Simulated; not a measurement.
We consider WS2 (model structure, C2/m, No. 12, 6 atoms in the cell), described by PBEsol (plane waves, PAW).

Run with plane-wave cutoff 520 eV, 18×18×10 k mesh (along the axes of the cell as run), Fermi–Dirac smearing 0.05 eV, no spin polarisation, scalar-relativistic PAW data made under PBE.

Cell (relaxed at this level):

Space group C2/m (No. 12); a = 13.0135 Å, b = 3.1870 Å, c = 5.6780 Å, α = 90.00°, β = 112.56°, γ = 90.00°

```tsv
atom	site	symmetry	x	y	z
S	4i	m	0.1415	0.0000	0.8238
S	4i	m	0.1068	0.5000	0.2906
W	4i	m	0.2437	0.0000	0.2953
```
(The calculation used a cell of 6 atoms; values per cell refer to that cell.)

**Question.** Predict the bulk modulus.

**Answer.** 
- bulk modulus = 19.0 GPa

Note: the run has no spin polarisation, so it can have missed a magnetic state; the bulk modulus is −V dP/dV from two relaxed cells at ±2 % in volume; the relaxation could raise the start's symmetry but not lower it, so the cell can be a saddle point.

The structure is layered, and its volume changes mostly through the gap between layers. PBEsol has no dispersion correction here, so it describes the binding across that gap poorly, and the bulk modulus can be far off.

Spin–orbit coupling is not included; it can open a gap where bands touch, and shift volumes and moduli.

Computing time: roughly 30 core-minutes for the relaxation of the cell alone, without the two runs at changed volume.

A model structure was made by putting elements into a prototype or built by hand; it is no filed structure, need not be a known phase, and can be a saddle point held by its symmetry.
